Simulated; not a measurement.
## PBE against r2SCAN: AlAs, Al → Ga

Take AlAs in the zinc blende structure (space group F-43m, No. 216; a = 5.7284 Å) as the base.

(Cell as relaxed with PBE.)

Levels (PAW): PBE (420 eV, no spin-orbit coupling); r2SCAN (500 eV, no spin-orbit coupling).

Each level relaxes its own structure.

```json
[
 {"base": "volume per atom", "PBE": "23.50 Å³", "r2SCAN": "22.88 Å³"},
 {"base": "lattice parameter a", "PBE": "5.728 Å", "r2SCAN": "5.678 Å"},
 {"base": "band gap", "PBE": "1.50 eV", "r2SCAN": "1.82 eV"}
]
```

It is then changed as follows: full substitution Al → Ga, then cell and atoms are relaxed.

| quantity | PBE | r2SCAN |
|---|---|---|
| shift of the gap caused by the change | -1.34 eV | -0.85 eV |
| band gap | 0.16 eV | 0.96 eV |
| shortest interatomic distance | 2.488 Å | 2.454 Å |

PBE's shift of the gap caused by the change lies 0.49 eV below r2SCAN's; PBE's band gap lies 0.80 eV below r2SCAN's; PBE's shortest interatomic distance lies 0.034 Å above r2SCAN's (1.4 %). Neither level is exact; r2SCAN is the comparison here, not a measurement.

Whether these cells are dynamically stable was not tested. The gap of GaAs depends strongly on the level of theory: it is small with PBE (0.16 eV) and much wider with r2SCAN (0.96 eV).
